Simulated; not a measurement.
GaCuSe2, response to strain

The parent structure is GaCuSe₂ in the chalcopyrite structure (space group I-42d, No. 122; a = 5.672 Å, c = 11.263 Å).

Strains are applied to the cell and any free atomic positions relax.

Computed with PBE (PAW, no spin-orbit coupling).

Notes on the quantities. energy relative to the base: free energy F.

```
change                    energy relative to the base  shortest interatomic distance
------------------------  ---------------------------  -----------------------------
base                                       0 meV/atom                       243.0 pm
isotropic strain −3.00 %                 +39 meV/atom                       235.2 pm
isotropic strain −2.25 %                 +21 meV/atom                       237.2 pm
isotropic strain −1.50 %                            ?                       239.1 pm
isotropic strain −0.75 %                            ?                       241.0 pm
```

Question: Complete the table.

Answer: 
- isotropic strain −1.50 %, energy relative to the base: +9.1 meV/atom
- isotropic strain −0.75 %, energy relative to the base: +2.2 meV/atom

Whether these cells are dynamically stable was not tested. All final runs are without spin polarisation.
